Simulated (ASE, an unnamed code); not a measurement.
A thermal frame of TiCo (CsCl type), cell Ti27Co27, begun in the crystal structure [in the CHGNet run: it stayed crystalline; mean temperature 295 K (target 300 K); density 6.59 g/cm³], from MD with the machine-learned potential CHGNet 0.3.0 in ASE at 300 K. DFT level: PBE (plane waves, PAW; the unnamed code).

```
Property                                           Value
-----------------  -------------------------------------
plane-wave cutoff                                 420 eV
k-points                      one point, (1/4, 1/4, 1/4)
Fermi-Dirac width                               0.086 eV
spin               not polarised; no spin-orbit coupling
```

A check of the k-sampling: on the last frame of the same run a denser mesh moved the PBE forces by 0.045 eV/Å rms, the static pressure by 0.04 GPa and the free energy by -4 meV/atom. CHGNet's forces on these frames are only 0.53 times the DFT ones, so the atoms are displaced more than DFT's own dynamics would at this temperature.

```
CELL_PARAMETERS angstrom
      8.99153     0.00000     0.00000
      0.00000     8.99153     0.00000
      0.00000     0.00000     8.99153
ATOMIC_POSITIONS crystal
  Ti 0.02609 0.01171 0.99833
  Co 0.17270 0.16939 0.19097
  Ti 0.01658 0.00246 0.34055
  Co 0.16455 0.17286 0.51662
  Ti 0.00670 0.99178 0.67888
  Co 0.16853 0.18635 0.82038
  Ti 0.99919 0.33455 0.00495
  Co 0.15616 0.47761 0.16065
  Ti 0.99793 0.33524 0.35327
  Co 0.16075 0.51252 0.49987
  Ti 0.99398 0.33417 0.69355
  Co 0.15072 0.51840 0.86478
  Ti 0.01502 0.68494 0.99019
  Co 0.15622 0.83279 0.15334
  Ti 0.00400 0.65027 0.32986
  Co 0.19763 0.84290 0.51674
  Ti 0.98167 0.66973 0.65668
  Co 0.18270 0.81685 0.84813
  Ti 0.34041 0.01045 0.00164
  Co 0.49418 0.18429 0.15242
  Ti 0.35390 0.98234 0.33664
  Co 0.49077 0.17164 0.51122
  Ti 0.32302 0.02162 0.68242
  Co 0.49287 0.15014 0.83454
  Ti 0.32583 0.33075 0.00537
  Co 0.48953 0.49420 0.17422
  Ti 0.33306 0.31727 0.35818
  Co 0.48550 0.49671 0.50543
  Ti 0.31837 0.34663 0.67844
  Co 0.50984 0.50569 0.82794
  Ti 0.35222 0.65397 0.02699
  Co 0.51310 0.85562 0.16905
  Ti 0.34864 0.65418 0.34826
  Co 0.52441 0.84000 0.50938
  Ti 0.33426 0.67566 0.68981
  Co 0.51730 0.83781 0.85807
  Ti 0.67209 0.99688 0.00954
  Co 0.82744 0.17840 0.17161
  Ti 0.68944 0.00702 0.33092
  Co 0.83790 0.16450 0.53089
  Ti 0.68370 0.99011 0.67381
  Co 0.82840 0.16348 0.82273
  Ti 0.65922 0.32214 0.99315
  Co 0.85242 0.47663 0.18551
  Ti 0.68191 0.33710 0.32072
  Co 0.82287 0.50156 0.50530
  Ti 0.64039 0.31775 0.67429
  Co 0.82407 0.50233 0.84764
  Ti 0.68296 0.65652 0.01176
  Co 0.85911 0.85881 0.17017
  Ti 0.69043 0.67227 0.33505
  Co 0.84850 0.83628 0.48349
  Ti 0.66172 0.65905 0.67103
  Co 0.82855 0.81632 0.84944
```

Forces from the machine-learned potential CHGNet 0.3.0 on some atoms (eV/Å):

```
atom              Fx Fy Fz
----  --------------------
Ti1     -0.595 0.030 0.203
Ti5   -0.061 -0.036 -0.120
Ti17    0.486 -0.120 0.149
Co18    0.101 0.333 -0.132
Ti19   -0.093 -0.634 0.401
Co22   0.160 -0.261 -0.022
Co24     0.311 0.186 0.054
Ti25     0.137 0.219 0.080
Co26    0.241 -0.318 0.258
Co28     0.330 0.025 0.000
Co30    -0.088 0.049 0.257
Co32   -0.031 -0.350 0.071
Ti37    0.318 0.004 -0.181
Ti47    0.645 0.296 -0.358
Co48   0.017 -0.021 -0.163
Ti53    0.038 0.057 -0.073
```

### Question
Give the DFT forces on the same atoms (eV/Å), the static pressure (no kinetic part).

### Answer

| atom | Fx Fy Fz |
|---|---|
| Ti1 | -0.977 -0.015 0.458 |
| Ti5 | -0.106 0.163 -0.330 |
| Ti17 | 0.953 -0.124 0.647 |
| Co18 | 0.204 0.783 -0.452 |
| Ti19 | -0.107 -0.902 0.486 |
| Co22 | 0.471 -0.619 -0.051 |
| Co24 | 0.580 0.243 0.270 |
| Ti25 | 0.059 0.255 0.009 |
| Co26 | 0.393 -0.376 0.358 |
| Co28 | 0.532 -0.157 0.184 |
| Co30 | -0.181 0.010 0.390 |
| Co32 | 0.132 -0.494 0.140 |
| Ti37 | 0.565 0.202 -0.444 |
| Ti47 | 1.186 0.778 -0.551 |
| Co48 | 0.215 -0.041 -0.351 |
| Ti53 | 0.171 0.271 -0.080 |
- static pressure (no kinetic part): -1.08 GPa
